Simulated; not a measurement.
Starting structure for O on the 1x1 (100) surface of rock-salt TiN (cut with top plane N + Ti), one in a 2x1 cell, started at the site 'top Ti'.

Host crystal: rock-salt TiN, a metal or without a clear band gap (PBE).

```
CELL_PARAMETERS angstrom
      6.00603     0.00000     0.00000
      0.00000     3.00301     0.00000
      0.00000     0.00000    25.50000
ATOMIC_POSITIONS crystal
  N  0.00000 0.00000 0.37332
  N  0.50000 0.00000 0.37332
  Ti 0.25000 0.50000 0.37990
  Ti 0.75000 0.50000 0.37990
  N  0.25000 0.50000 0.45741
  N  0.75000 0.50000 0.45741
  Ti 0.00000 0.00000 0.45964
  Ti 0.50000 0.00000 0.45964
  N  0.00000 0.00000 0.54259
  N  0.50000 0.00000 0.54259
  Ti 0.25000 0.50000 0.54036
  Ti 0.75000 0.50000 0.54036
  N  0.25000 0.50000 0.62668
  N  0.75000 0.50000 0.62668
  Ti 0.00000 0.00000 0.62010
  Ti 0.50000 0.00000 0.62010
  O  0.00000 0.00000 0.71061
```

Method: PBE (plane waves to 420 eV, PAW).

Slab: 17 atoms, 6.5 Å thick at the start under the adsorbate (thin: gaps and levels are the slab's own); k 5x10x1, smearing 0.1 eV, dipole-corrected; 8 atoms held, the rest relaxed; start symmetry kept, larger cells not searched; spin-polarised, no spin-orbit, no U, no dispersion correction. Held atoms (counted from 1): 1, 2, 3, 4, 5, 6, 7, 8.

Task: Which atoms move most when this structure relaxes, how far, and what energy is gained?

Result: the energy falls by 3.32 eV. The run ends with a moment of 0.0 μB a cell. At the end it is bonded to Ti. In PBE it is, or lies within 0.03 eV of, the lowest of the starts that converged. Moves over a fifth of the largest (Å, atoms counted from 1):

| atom | Δx | Δy | Δz |
|---|---|---|---|
| Ti15 | 0.00 | 0.00 | 0.60 |

Path of the relaxation:

```
step  E − E_final (eV)  largest force component (eV/Å)
----  ----------------  ------------------------------
1                3.322                           4.785
2                1.979                           6.068
3                0.379                           2.605
4                0.218                           4.139
5                0.021                           0.275
6                0.002                           0.227
7                0.000                           0.010
8                0.000                           0.010
```
